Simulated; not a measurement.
**Pressure series in RbCl**

Base system: RbCl in the rock salt structure (space group Fm-3m, No. 225; a = 6.6138 Å).

Cell and atoms are relaxed at each pressure.

Method: r2SCAN, without spin-orbit coupling.

Before the change:

The band gap is 5.55 eV.

### Question
The aim is a band gap between 2.29 eV and 2.42 eV. Which of these changes reaches it?
A) pressure 100 GPa
B) pressure 30 GPa
C) pressure −2 GPa
D) pressure 15 GPa
E) pressure 75 GPa

### Answer
A, pressure 100 GPa. It gives 2.35 eV; pressure 15 GPa gives 6.03 eV; pressure −2 GPa gives 5.00 eV; pressure 30 GPa gives 5.29 eV; pressure 75 GPa gives 3.29 eV. Changes not listed may reach it too

Load acts through the strain it causes; cell and atoms are relaxed under it. Stability against distortions was not tested. Competing high-pressure phases were not computed.
